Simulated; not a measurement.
A 97-atom cell of Ru interstitial in tetragonal ZrO2, charge 0, off equilibrium (a step of a relaxation). Method: PBE, PAW (plane waves to 420 eV). 2×2×2 shifted k-points, no spin polarisation. The relaxation began from the geometry relaxed at the charge before, with small random moves. Other starts of this defect can end lower.

```
97
Lattice="7.242 7.242 0.000 -7.242 7.242 0.000 0.000 0.000 10.566" Properties=species:S:1:pos:R:3 pbc="T T T"
Zr    -0.002    -0.061    -0.256
Zr    -1.910     1.918     2.707
Zr     1.908     1.915     2.707
Zr     0.005     3.595     0.034
O      0.014     1.716     0.917
O     -0.009     2.044     3.599
O     -1.779     3.644     1.594
O     -1.856     3.620     4.269
O      1.790     3.655     1.596
O      1.842     3.605     4.282
O      0.006     5.447     1.023
O     -0.006     5.361     3.668
Zr    -0.009     0.062     5.363
Zr    -1.838     1.847     7.941
Zr     1.831     1.847     7.934
Zr    -0.010     3.656     5.248
O     -0.032     1.880     6.285
O      0.000     1.786     8.883
O     -1.858     3.649     6.898
O     -1.798     3.606     9.547
O      1.839     3.645     6.899
O      1.794     3.603     9.533
O     -0.005     5.442     6.315
O     -0.004     5.431     8.954
Zr    -3.638     3.598    -0.048
Zr    -5.310     5.297     2.648
Zr    -1.798     5.425     2.643
Zr    -3.591     7.231     0.061
O     -3.628     5.390     1.050
O     -3.570     5.426     3.717
O     -5.218     7.240     1.837
O     -5.408     7.261     4.420
O     -1.862     7.227     1.624
O     -1.778     7.235     4.263
O     -3.641     9.072     1.044
O     -3.552     9.054     3.723
Zr    -3.628     3.651     5.343
Zr    -5.400     5.428     7.904
Zr    -1.820     5.441     7.939
Zr    -3.610     7.268     5.284
O     -3.641     5.469     6.347
O     -3.613     5.399     8.980
O     -5.504     7.267     6.996
O     -5.351     7.243     9.572
O     -1.812     7.254     6.912
O     -1.826     7.235     9.551
O     -3.632     9.056     6.349
O     -3.605     9.103     8.972
Zr     3.632     3.606    -0.050
Zr     1.787     5.429     2.651
Zr     5.296     5.306     2.672
Zr     3.595     7.217     0.054
O      3.629     5.391     1.043
O      3.544     5.422     3.741
O      1.871     7.228     1.628
O      1.759     7.241     4.268
O      5.248     7.233     1.835
O      5.411     7.229     4.428
O      3.663     9.057     1.041
O      3.555     9.039     3.729
Zr     3.614     3.645     5.349
Zr     1.813     5.440     7.936
Zr     5.392     5.437     7.900
Zr     3.599     7.265     5.292
O      3.626     5.468     6.354
O      3.604     5.404     8.979
O      1.797     7.257     6.914
O      1.821     7.230     9.553
O      5.464     7.274     6.982
O      5.338     7.236     9.552
O      3.616     9.061     6.346
O      3.597     9.092     8.972
Zr     0.001     7.216    -0.038
Zr    -1.795     9.031     2.639
Zr     1.796     9.025     2.647
Zr     0.000    10.785    -0.033
O      0.001     8.984     1.024
O     -0.004     9.106     3.660
O     -1.808    10.807     1.563
O     -1.848    10.887     4.242
O      1.819    10.787     1.559
O      1.836    10.890     4.231
O      0.051    12.609     0.737
O     -0.014    12.501     3.435
Zr    -0.007     7.258     5.329
Zr    -1.822     9.084     7.912
Zr     1.813     9.084     7.910
Zr    -0.007    10.874     5.209
O     -0.009     9.088     6.292
O     -0.006     9.028     8.933
O     -1.843    10.877     6.862
O     -1.796    10.865     9.492
O      1.824    10.874     6.854
O      1.792    10.851     9.485
O     -0.013    12.667     6.184
O      0.000    12.715     8.769
Ru     0.008    -0.017     2.169
```

### Question
Which atoms (counted from 1) feel the largest forces, and how much energy is released by the end of this relaxation?

### Answer

```tsv
atom	Fx	Fy	Fz	size (eV/Å)
Zr1	-0.02	-0.11	-1.51	1.51
O6	0.08	0.98	1.07	1.45
O57	-0.83	-0.06	-0.31	0.89
Zr2	0.69	-0.55	0.10	0.89
Zr3	-0.71	-0.45	0.19	0.86
O5	0.00	-0.29	0.68	0.74
```
Relaxation lowers the energy by 1.10 eV.
